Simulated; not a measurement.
Base system: WS2 (space group P6_3/mmc, No. 194; a = 3.154 Å, c = 12.141 Å; layered, stacked along the Cartesian z axis). Axes: x lies along a and z along c of the hexagonal cell.

Method: PBE-D3(BJ), PAW, 420 eV (scalar-relativistic without spin-orbit coupling).

Base values:

The valence-band top at Γ is 0.00, -1.30, -1.42 eV and the hole mass comes out as 0.88 mₑ along c, 0.55 mₑ across (at Γ).

Perturbation: tensor shear ε_xz = +0.67 % (engineering shear γ = 0.0134); the atoms relax in the strained cell.

### Question
Estimate the effect on the stress, largest internal atomic displacement, valence-band top at Γ and hole mass.

### Answer
The stress (xx, yy, zz, yz, xz, xy; compression positive) comes out as (0.00, 0.01, 0.02, 0.00, -0.28, 0.00) GPa; the largest internal atomic displacement is 0.020 Å; the valence-band top at Γ (three highest levels, from the VBM) stays 0.00, -1.30, -1.42 eV; the hole mass goes from 0.88 mₑ along c, 0.55 mₑ across (at Γ) to 0.89 mₑ along z, 0.55 mₑ across (at Γ).

With W present, leaving out spin-orbit coupling can change the band edges. The levels and masses belong to the bands next to the band gap. Masses are band curvatures over ±0.01 Å⁻¹ around the edge. No phonon test of stability was made.
